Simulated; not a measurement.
Worked example: self-consistent single point of InHO2 (Pnnm, 8 atoms in the cell) in the unnamed code.

Method: HSE06, default PAW files made with PBE (plane waves; the unnamed code).

```
CELL_PARAMETERS angstrom
      4.51036     0.00000     0.00000
      0.00000     5.26474     0.00000
      0.00000     0.00000     3.27864
ATOMIC_POSITIONS crystal
  In 0.50000 0.50000 0.50000
  In 0.00000 0.00000 0.00000
  H  0.50000 0.00000 0.50000
  H  0.00000 0.50000 0.00000
  O  0.27966 0.86937 0.50000
  O  0.72034 0.13063 0.50000
  O  0.77966 0.63063 0.00000
  O  0.22034 0.36937 0.00000
```

Reference input (self-consistent single point, DFT, HSE06, plane waves, default PAW files made with PBE): basis.ecutwfc = 420 eV; kpoints.mp_grid.grid = 3 3 5; hamiltonian.xc = hse06; hamiltonian.pseudopotentials = {kind: paw} (the program's default PAW files); scf.occupations.method = fixed. This run's input differs from it in these lines:

Unnamed-code input:
```diff
@@ -18,3 +18,4 @@
   mp_grid:
-    grid: [3, 3, 5]
+    grid: [4, 4, 6]
+    shift: [0.5, 0.5, 0.5]
 hamiltonian:
```

Output, abridged:

```
   [... inner SCF lines left out ...]
SCF 1 stopped early in 2 iterations: F = -13498.082894 eV  dr2 = 1.94e-4
Functional: x = pbe(κ = 0.804, μ = 0.2195149727645171) + 0.25 (exact − pbe) at short range (hse, ω = 0.20786987370883472 Å⁻¹), c = pbe(β = 0.06672455060314922); HSE06 as pw.x's `hse` composes it (authors' and Libxc's form: `xc: wpbeh`)
Exchange kernel: α = 0.2500, screened, ω = 0.2079 Å⁻¹, Wigner–Seitz truncation, v(0) = 1044.5062 eV·Å³, q-mesh 4×4×6, nearest image of the exchange supercell L = 18.04 Å, pair-density grid 24×30×18, without the augmentation charges, whose exchange [...]
SCF 2 stopped early in 6 iterations: F = -13505.219131 eV  dr2 = 1.21e-6
hybrid outer 1: dexx = +2.684e-2 eV, tail = 4.94e-5 eV
Exchange kernel: α = 0.2500, screened, ω = 0.2079 Å⁻¹, Wigner–Seitz truncation, v(0) = 1044.5062 eV·Å³, q-mesh 4×4×6, nearest image of the exchange supercell L = 18.04 Å, pair-density grid 24×30×18, without the augmentation charges, whose exchange [...]
SCF 3 converged in 5 iterations: F = -13505.218424 eV  dr2 = 7.34e-10
hybrid outer 2: dexx = +6.287e-7 eV, tail = 1.03e-8 eV, Δε = 3.05e-3 eV (about 5.43e-5 eV left of the loop's levels), ΔF = 5.68e-3 eV/Å (tail 6.15e-4)
the search or the solves at the SCF's close seem to have found levels that the self-consistency loop had missed (the run counts 1) …
hybrid SCF converged: 2 outer / 11 inner (+2 warm-up), last move |dexx| = 6.29e-7 eV, tail = 1.03e-8 eV
Stability not checked (fock_operator)
Free energy (F): -13505.218424 eV
Frozen-core exchange: fock
Internal energy: -13505.218424 eV  (E = F + TS)
E sigma→0 (E₀):  -13505.218424 eV
Fermi energy:    6.499175 eV
--- Forces (eV/Å), atoms counted from 1 ---
   [... lines left out ...]
  atom   8  O     -0.06628749     0.06737627     0.00000000
--- Stress (GPa, compression-positive) ---
       -0.315475       0.000000       0.000000
        0.000000       0.033739       0.000000
        0.000000       0.000000       0.396283
  P = ⅓ Tr σ = 0.0382 GPa (0.382 kbar)
  The stress holds the Pulay correction. Without it, at fixed plane waves, as pw.x and ABINIT print it: P = -0.5303 GPa
```

The run converged, with 13 iterations in all over 3 SCF loops. Against the reference run the free energy stays essentially unchanged (within 1 meV/atom), the pressure moves little (0.03 to 0.04 GPa), the largest force stays at 0.095 eV/Å and the gap on the mesh goes from 3.721 to 4.677 eV.

The starting cell comes from a database of computed structures (which also holds hypothetical and non-ambient phases and stackings), without a prior relaxation at this level. Its lattice was rescaled by a random factor within 2.5 % of one. The unnamed code's pressure includes its estimate of the finite-basis (Pulay) stress. Without the estimate this run gives -0.53 GPa. Another mesh or the band path of this cell gives a smaller gap, so this value is not converged in the mesh.

Cost on one core of a shared machine: roughly 2 min.
